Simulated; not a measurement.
```
CELL_PARAMETERS angstrom
      3.09192     0.12213     0.00000
     -1.44019     2.61662     0.00000
      0.00000     0.00000     5.07421
ATOMIC_POSITIONS crystal
  Si 0.66763 0.33326 0.00040
  Si 0.33237 0.66674 0.50040
  C  0.67728 0.33181 0.62480
  C  0.32272 0.66819 0.12480
```

No spin polarisation.

The values are results of PBE, no spin-orbit coupling, earlier PAW set, not measurements. Γ-centred 12×12×7 mesh, Fermi–Dirac width 0.05 eV.

**Question.** Predict the gap character and pressure.

**Answer.** 
* **Gap character**: indirect, Γ → A
* **Pressure (mean of the normal stresses, compression positive)**: 0.35 GPa

The cells carry an imposed strain or load. No phonon test of stability was made. The cell was made from SiC in the wurtzite structure (space group P6_3mc, No. 186) by this change: tensor shear ε_xy = +3.95 %.
